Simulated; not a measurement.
One hop of interstitial H in BN (P6_3mc), charge state +1

System: interstitial H in BN (P6_3mc) (charge state +1). Level of theory: PBE, PAW (plane waves to 420 eV).

Cell of 128 host sites held at the relaxed PBE lattice; the Γ point alone; Fermi-Dirac width 0.01 eV, spin-restricted; finite-size errors left in. No zero-point or tunnelling terms. The host's phase is taken as given; its stability against other phases was not computed. The charge state is imposed; whether it is stable for some Fermi level was not computed. Sites that were not tried may lie lower.

Barriers: single points on a 2×2×2 k-point mesh shifted by half a step along c at the bands' geometries.

| Route | Start site over the lowest site run (eV) | Hop (Å) | Forward barrier (eV) | Backward barrier (eV) | Neighbours at the start | Neighbours at the saddle | Saddle order | Forward, on the band's own sampling (eV) |
|---|---|---|---|---|---|---|---|---|
| several atoms move together, H the farthest (a rearrangement that moves the defect's centre by under 1 Å) | 0.00 | 0.91 | 0.29 | 0.29 | B at 1.42, 2 B at 1.88; N at 1.01, N at 1.75 Å | B at 1.37, 2 B at 1.94, 2 B at 1.98; 2 N at 1.28, N at 1.98 Å | not checked, on a symmetry element | 0.32 |

Paths come from climbing-image nudged elastic band runs.  A band can be held on a symmetry element, so unchecked saddle points there may be too high.
